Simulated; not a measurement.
**Effect of pressure 2.1 GPa on SiO2**

Start from SiO2 (space group P6_222, No. 180; a = 5.059 Å, c = 5.541 Å).

The change: a hydrostatic pressure of 2.1 GPa.

Method: plane-wave PAW DFT at the r2SCAN level (unnamed code 500 eV), spin-orbit coupling left out. Settings: 8×8×6 k-points, 0.05 eV Fermi–Dirac smearing.

The volume per atom falls by 0.194 Å³ to 13.45 Å³ and the density grows by 0.035 g/cm³ to 2.47 g/cm³. The lattice parameter a drops by 0.028 Å, from 5.059 Å to 5.031 Å and the c/a ratio grows by 0.003 (1.095 → 1.098). The enthalpy H = E + PV relative to the base's energy amounts to +0.18 eV/atom and the band gap grows by 0.05 eV, from 6.30 eV to 6.35 eV. The gap character is still indirect, from a point three quarters of the way along Γ–A to Γ, and the width of the top valence band stays 0.67 eV. The electron mass goes from 0.52 mₑ (at Γ) to 0.53 mₑ (at Γ).

Load acts through the strain it causes; cell and atoms are relaxed under it. Effective masses come from finite differences of ±0.01 Å⁻¹. This is β-quartz, the high-temperature form, held in its ideal symmetry in a static calculation. α-quartz, the stable form at room temperature, is much softer, since its tetrahedra can tilt under load.
